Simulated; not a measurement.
## The (111) surface of fcc Ni, ferromagnetic in its 1x1 cell, outermost plane spacing 2.03 Å in the ideal cut

All values below come from PBE (plane waves to 420 eV, PAW).

Model: 2-atom slab, 2.0 Å thick at the start (thin: gaps and levels are the slab's own), 17x17x1 mesh, Fermi-Dirac 0.1 eV, dipole correction, all atoms relaxed; held to the start's symmetry, so lower structures may exist; spin-polarised, no spin-orbit, no U.

```
Property                                               Value
-----------------------------------  -----------------------
surface energy (mean of both faces)              120 meV/Å^2
surface energy before relaxation                   1.94 J/m²
work function of the top face                        5.05 eV
energy released by relaxation                       0.009 eV
magnetic moment of the cell                          1.45 μB
cost                                 roughly 60 core-seconds
```
